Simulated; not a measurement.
## Several settings converged on a (110) slab of W (cut from a parent of space group no. 229; 5 atoms in the cell)

```yaml
crystal:
  lattice:
    - [2.72296, 0.00000, 0.00000]
    - [-3.63061, 2.56723, 0.00000]
    - [0.00000, 0.00000, 22.89318]
  atoms:
    - { symbol: W, position: [0.00000, 0.00000, 0.30577] }
    - { symbol: W, position: [0.00000, 0.50000, 0.40288] }
    - { symbol: W, position: [0.00000, 0.00000, 0.50000] }
    - { symbol: W, position: [0.00000, 0.50000, 0.59712] }
    - { symbol: W, position: [0.00000, 0.00000, 0.69423] }
```

Base method: PBE (plane waves, PAW).

Base settings: basis.ecutwfc = 420 eV; kpoints.mp_grid.grid = 10 10 1; hamiltonian.xc = pbe; hamiltonian.pseudopotentials = {kind: paw} (the program's default PAW files); scf.occupations.method = fermi_dirac; scf.occupations.width = 0.1 eV.

The count of work is k-points × plane waves × bands × iterations; it is no time. 

**The vacuum**

The mesh stays at the base's, so the ladder's end is converged at best in this setting alone.

Only quantities that move along the ladder and can be compared are tabulated.

| vacuum between outermost atoms (Å) | free energy less the last step's (meV/atom) | largest difference of a force vector from the last step's (eV/Å) | count of work / last |
|---|---|---|---|
| 3.0 | -239.04 | 1.279 | 0.26 |
| 4.0 | -79.88 | 0.597 | 0.33 |
| 5.0 | -19.03 | 0.125 | 0.36 |
| 6.0 | -4.27 | 0.015 | 0.38 |
| 7.0 | -1.15 | 0.002 | 0.41 |
| 8.0 | -0.36 | 0.000 | 0.43 |
| 10.0 | -0.03 | 0.000 | 0.48 |
| 12.0 | 0.00 | 0.000 | 0.53 |
| 14.0 | 0.00 | 0.000 | 0.59 |
| 17.0 | 0.00 | 0.000 | 0.67 |
| 20.0 | 0.00 | 0.000 | 0.74 |
| 25.0 | 0.00 | 0.000 | 0.87 |
| 30.0 | 0.00 | 0.000 | 1.0 |

Smallest vacuum between outermost atoms (Å) that holds the forces within 0.02 eV/Å of the last step, with all finer ones: 6.0, at 0.38 of the last step's count of work; the step before is off by 0.12 eV/Å.

Smallest vacuum between outermost atoms (Å) that holds the free energy within 1 meV/atom of the last step, with all finer ones: 8.0, at 0.43 of the last step's count of work; the step before is off by 1.2 meV/atom.

**The plane-wave cutoff**

The mesh stays at the base's, so the ladder's end is converged at best in this setting alone.

Only quantities that move along the ladder and can be compared are tabulated.

| basis.ecutwfc | free energy less the last step's (meV/atom) | largest difference of a force vector from the last step's (eV/Å) | count of work / last |
|---|---|---|---|
| 210 eV | 2672.89 | 0.225 | 0.14 |
| 250 eV | 504.58 | 0.057 | 0.19 |
| 295 eV | 57.17 | 0.011 | 0.21 |
| 355 eV | 3.43 | 0.002 | 0.27 |
| 420 eV | 1.33 | 0.001 | 0.35 |
| 505 eV | 0.23 | 0.000 | 0.45 |
| 630 eV | 0.06 | 0.000 | 0.65 |
| 840 eV | 0.00 | 0.000 | 1.0 |

Coarsest basis.ecutwfc that holds the free energy within 2 meV/atom of the last step, with all finer ones: 420 eV, at 0.35 of the last step's count of work; the step before is off by 3.4 meV/atom.

Coarsest basis.ecutwfc that holds the forces within 0.02 eV/Å of the last step, with all finer ones: 295 eV, at 0.21 of the last step's count of work; the step before is off by 0.057 eV/Å.

**The depth of the slab**

On a (110) slab of W (cut from a parent of space group no. 229; 1 atoms in the cell), and deeper slabs.

Surface energy = (E_slab − N e_bulk)/2A, with e_bulk from the bulk crystal on its finest mesh (680 k-points); errors per atom of slab and bulk, whose meshes differ, grow with N. The bulk cell stands at 12.3 GPa at this level, so the slab is strained in the plane.

The mesh stays at the base's, so the ladder's end is converged at best in this setting alone.

Only quantities that move along the ladder and can be compared are tabulated.

```csv
atoms,unrelaxed surface energy (J/m²),count of work / last
1,3.611,0.026
2,3.123,0.057
3,3.272,0.094
4,3.193,0.16
5,3.223,0.19
6,3.214,0.29
7,3.219,0.36
9,3.215,0.47
10,3.231,0.64
13,3.230,1.0
```

Smallest size that holds the unrelaxed surface energy within 0.1 J/m² of the last step, with all finer ones: 3, at 0.094 of the last step's count of work; the step before is off by 0.11 J/m².

On the base run: the starting cell has typed, rounded lattice constants, without a prior relaxation at this level. The slab is cut from that crystal, and its faces are unrelaxed. Its lattice was rescaled by up to half a per cent. Spin polarisation is off.

Left out of this page: 1 run of the series outside the window shown, repeating another row's setting, or not comparable.

Keys are those of the program.
